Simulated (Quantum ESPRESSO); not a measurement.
## A short convergence ladder for SiO2 (Cmm2, 6 atoms in the cell)

```
SiO2
1.0
    4.19254     0.00000     0.00000
    0.00000     4.19254     0.00000
    0.00000     0.00000     2.67801
Si O
2 4
Cartesian
  0.00000   0.00000   0.05000
  2.09627   2.09627   1.33901
  1.28292   1.28292   0.00000
  3.37919   0.81335   1.33901
  0.81335   3.37919   1.33901
  2.90962   2.90962   0.00000
```

Base method: PBE, GBRV 1.5 ultrasoft (PBE) pseudopotentials (plane waves; Quantum ESPRESSO 7.5).

Base settings: ecutwfc = 40 Ry; ecutrho = 200 Ry; occupations = smearing; smearing = fd; degauss = 0.00147 Ry; potentials = {Si: si_pbe_v1.uspp.F.UPF, O: o_pbe_v1.2.uspp.F.UPF}; K_POINTS = automatic 4 4 7 0 0 0; conv_thr = 1e-09 Ry.

**The width of Fermi-Dirac smearing**

The mesh stays at the base's, so the ladder's end is converged at best in this setting alone.

Only quantities that move along the ladder and can be compared are tabulated.

| degauss | free energy less the last step's (meV/atom) | pressure (GPa) | largest difference of a force vector from the last step's (eV/Å) | gap on the mesh (eV) |
|---|---|---|---|---|
| 0.073499 Ry | -17.59 | 10.51 | 0.061 | 5.491 |
| 0.036749 Ry | -0.13 | 7.89 | 0.001 | 5.466 |
| 0.0147 Ry | 0.00 | 7.85 | 0.000 | 5.465 |
| 0.0073499 Ry | 0.00 | 7.85 | 0.000 | 5.465 |

Widest degauss that holds the free energy within 0.5 meV/atom of the last step, with all finer ones: 0.036749 Ry; the step before is off by 18 meV/atom.

Widest degauss that holds the gap on the mesh within 0.01 eV of the last step, with all finer ones: 0.036749 Ry; the step before is off by 0.026 eV.

Widest degauss that holds the forces within 0.02 eV/Å of the last step, with all finer ones: 0.036749 Ry; the step before is off by 0.061 eV/Å.

On the base run: the starting cell has typed, rounded lattice constants, without a prior relaxation at this level. Its lattice was rescaled by up to half a per cent. One atom was moved a little off its site on purpose. In the base run, with a pressure of about 8 GPa the cell is away from its equilibrium volume at this level. In the base run, forces exceed 1 eV/Å.
